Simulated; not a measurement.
A self-consistent single point of ZrSe2 (P-3m1, 3 atoms in the cell) with the unnamed code.

Method: PBE+U, PAW files (plane waves; the unnamed code).

```yaml
crystal:
  lattice:
    - [3.74293, 0.00000, 0.00000]
    - [-1.87146, 3.24147, 0.00000]
    - [0.00000, 0.00000, 6.28535]
  atoms:
    - { symbol: Zr, position: [0.00000, 0.00000, 0.00000] }
    - { symbol: Se, position: [0.66667, 0.33333, 0.75588] }
    - { symbol: Se, position: [0.33333, 0.66667, 0.24412] }
```

Reference input (self-consistent single point, DFT, PBE, plane waves, PAW files): kpoints.mp_grid.grid = 8 8 4; hamiltonian.xc = pbe; hamiltonian.pseudopotentials = {kind: paw} (the program's default PAW files); scf.occupations.method = fermi_dirac; scf.occupations.width = 0.0037 Ry. This run's input differs from it in these lines:

Unnamed-code input:
```diff
@@ -18,2 +18,6 @@
     kind: paw
+  hubbard:
+    sites:
+      - { species: Zr, l: d, u_eff: 8.0 }
+    projectors: ortho-atomic
 scf:
```

Output (repeated stretches shortened):

```
SCF iter   1: F=—  HF=-15119.144313 eV  |F-HF|=—  |Δ(HF+E_count)|=         —  Δρ=4.59e-2  dr2=3.45e0  ethr=3.10e-3  ⟨swp⟩=6.3  Hψ=4067  notcnv=0
all-band conjugate gradients solve this SCF's bands
preconditioner: auto → Resta (q_TF=auto, 2.489 Å⁻¹)
SCF iter   2: F=—  HF=-15118.834173 eV  |F-HF|=—  |Δ(HF+E_count)|=   3.10e-1  Δρ=2.55e-2  dr2=7.39e-1  ethr=3.10e-3  ⟨swp⟩=2.2  Hψ=1473  notcnv=0  defer=6
   [... lines left out ...]
SCF iter   6: F=—  HF=-15118.958529 eV  |F-HF|=—  |Δ(HF+E_count)|=   2.43e-4  Δρ=3.49e-4  dr2=1.12e-4  ethr=1.70e-6  ⟨swp⟩=2.0  Hψ=1661  notcnv=0  defer=17
SCF iter   7: F=—  HF=-15118.958663 eV  |F-HF|=—  |Δ(HF+E_count)|=   1.35e-4  Δρ=9.72e-5  dr2=1.10e-5  ethr=2.54e-7  ⟨swp⟩=2.0  Hψ=1206  notcnv=0  defer=17
SCF iter   8: F=—  HF=-15118.958689 eV  |F-HF|=—  |Δ(HF+E_count)|=   2.52e-5  Δρ=2.36e-5  dr2=8.47e-7  ethr=2.51e-8  ⟨swp⟩=2.0  Hψ=1212  notcnv=0  defer=18
SCF iter   9: F=-15118.958691 eV  HF=-15118.958691 eV  |F-HF|=1.03e-7  |Δ(HF+E_count)|=   2.49e-6  Δρ=8.81e-6  dr2=6.36e-8  ethr=2.27e-10  ⟨swp⟩=8.8  Hψ=4672  notcnv=0
SCF 1 converged in 9 iterations: F = -15118.958691 eV  dr2 = 6.36e-8
Free energy (F): -15118.958691 eV
Internal energy: -15118.958691 eV  (E = F + TS)
E sigma→0 (E₀):  -15118.958691 eV
Fermi energy:    9.920833 eV
--- Forces (eV/Å), atoms counted from 1 ---
  atom   1  Zr    -0.00000000     0.00000000     0.00000000
  atom   2  Se    -0.00000000     0.00000000    -1.34768342
  atom   3  Se     0.00000000    -0.00000000     1.34768342
--- Stress (GPa, compression-positive) ---
       14.773363       0.000000       0.000000
       -0.000000      14.773363      -0.000000
        0.000000      -0.000000      10.195411
  P = ⅓ Tr σ = 13.2474 GPa (132.474 kbar)
  The stress holds the Pulay correction. Without it, at fixed plane waves, as pw.x and ABINIT print it: P = 13.2367 GPa
Occupation matrices written to occupation_matrices
```

The run converged in 9 iterations. Against the reference run the pressure goes from 5.10 to 13.25 GPa, the largest force goes from 0.735 to 1.348 eV/Å and the gap on the mesh goes from 0.348 to 2.182 eV.

The starting cell comes from a database of computed structures (which also holds hypothetical and non-ambient phases and stackings), without a prior relaxation at this level. Its lattice was rescaled by a random factor within 2.5 % of one. Spin polarisation is off. The U value is a test value, put on a Zr d shell that is formally empty (Zr⁴⁺, d⁰). With a pressure of about 13 GPa the cell is away from its equilibrium volume at this level. Forces in this geometry exceed 1 eV/Å. The unnamed code's pressure includes its estimate of the finite-basis (Pulay) stress.
